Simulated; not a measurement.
Starting structure for S on the 1x1 (111) surface of fcc Ir, one in a 2x2 cell, started at the site 'hollow Ir-Ir-Ir over Ir at depth 2.2 Å'.

```xyz
17
Lattice="5.4744 0.0000 0.0000 -2.7372 4.7410 0.0000 0.0000 0.0000 26.0000" Properties=species:S:1:pos:R:3 pbc="T T T"
Ir     0.0000     1.5803     9.7031
Ir    -1.3686     3.9508     9.7031
Ir     2.7372     1.5803     9.7031
Ir     1.3686     3.9508     9.7031
Ir     1.3686     0.7902    11.8962
Ir     0.0000     3.1606    11.8962
Ir     4.1058     0.7902    11.8962
Ir     2.7372     3.1606    11.8962
Ir     0.0000     0.0000    14.1038
Ir    -1.3686     2.3705    14.1038
Ir     2.7372     0.0000    14.1038
Ir     1.3686     2.3705    14.1038
Ir     0.0000     1.5803    16.2969
Ir    -1.3686     3.9508    16.2969
Ir     2.7372     1.5803    16.2969
Ir     1.3686     3.9508    16.2969
S      1.3686     2.3705    18.2769
```

Calculation: PBE (plane waves to 420 eV, PAW).

Slab: 17 atoms, 6.6 Å thick at the start under the adsorbate (thin: gaps and levels are the slab's own); k 6x6x1, smearing 0.1 eV, dipole-corrected; 8 atoms held, the rest relaxed; start symmetry kept, larger cells not searched; no spin, no spin-orbit, no U, no dispersion correction. Held atoms (counted from 1): 1, 2, 3, 4, 5, 6, 7, 8.

Task: Which atoms move most when this structure relaxes, how far, and what energy is gained?

Result: the energy falls by 0.57 eV. At the end it is bonded to 3 Ir. In PBE it is, or lies within 0.03 eV of, the lowest of the starts that converged. Moves over a fifth of the largest (Å, atoms counted from 1):

| atom | Δx | Δy | Δz |
|---|---|---|---|
| S17 | 0.00 | 0.00 | -0.26 |
| Ir13 | -0.03 | -0.02 | 0.07 |
| Ir15 | 0.03 | -0.02 | 0.07 |
| Ir16 | 0.00 | 0.03 | 0.07 |

Path of the relaxation:

```json
[
 {"step": "1", "E − E_final (eV)": "0.567", "largest force component (eV/Å)": "2.839"},
 {"step": "2", "E − E_final (eV)": "0.044", "largest force component (eV/Å)": "0.554"},
 {"step": "3", "E − E_final (eV)": "0.005", "largest force component (eV/Å)": "0.199"},
 {"step": "4", "E − E_final (eV)": "0.000", "largest force component (eV/Å)": "0.033"},
 {"step": "5", "E − E_final (eV)": "0.000", "largest force component (eV/Å)": "0.013"}
]
```
